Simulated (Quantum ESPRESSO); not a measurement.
**σxx against uniaxial strain in zinc-blende BN (space group 216): C11 (Quantum ESPRESSO, PBE)**

```yaml
crystal:
  lattice:
    - [0.00000, 1.81229, 1.81229]
    - [1.78511, 0.00000, 1.81229]
    - [1.78511, 1.81229, 0.00000]
  atoms:
    - { symbol: B, position: [0.00000, 0.00000, 0.00000] }
    - { symbol: N, position: [0.75000, 0.75000, 0.75000] }
```

Computed with PBE, GBRV 1.5 ultrasoft (PBE) pseudopotentials (plane waves; Quantum ESPRESSO). Settings: ecutwfc = 52 Ry; ecutrho = 260 Ry; occupations = smearing; smearing = fermi-dirac; degauss = 0.000734986 Ry; potentials = {B: b_pbe_v1.4.uspp.F.UPF, N: n_pbe_v1.2.uspp.F.UPF}; K_POINTS = automatic 18 18 18 0 0 0; conv_thr = 1e-10 Ry; mixing_beta = 0.3. The cell above is the first row's. The rows stretch one cube axis (x) by the strain ε and hold the other two. Stress is positive in tension. In all rows fractional positions and the k mesh are held.

```csv
ε (%),σxx (GPa)
-1.5,?
-1.0,-7.55
-0.5,-3.59
0.0,0.32
0.5,4.19
1.0,8.02
1.5,11.80
2.0,15.54
```

**Question.** Using a parabola, estimate the missing σxx at ε = -1.5 from the other rows, showing the fit.

**Answer.** Least squares gives σxx = 0.321 + 7.7836·ε - 0.0871·ε². Residuals (row less fit): 0.000, 0.003, -0.001, -0.001, 0.002, 0.000, 0.000; standard error 0.002 (degrees of freedom: 4). The slope at ε = 0, 7.7836 GPa per cent, gives C11 ≈ 100 × 7.7836 = 778 GPa, for the static lattice. At the withheld row, σxx = 0.321 + 7.7836 × (-1.5) - 0.0871 × (-1.5)² = -11.550 GPa. The calculation gives -11.55 GPa, which the fit meets to the printed digits. The row lies outside the fitted rows, so this is an extrapolation.

Carrying the step between the two nearest rows on in a straight line would have given -11.51, off by 0.04; series whose last step already gives the withheld value aren't shown. The reference cell has the volume at which an earlier scan in this program and functional put its minimum by a fit. The runs keep the symmetry of the cell, so they don't test it for distortions. The unstrained cell stands at a pressure of -0.32 GPa, and the constants belong to that pressure. By symmetry this strain leaves no force on the atoms; the largest in the rows is 0.000 eV/Å. Cutoffs and mesh are single choices, not tested for convergence of this quantity. Series with a scatter that would blur these digits, or in which a gap closes, are not shown. Strain series were run only where this level's volume lies within 10 % of a first guess from the measured size.
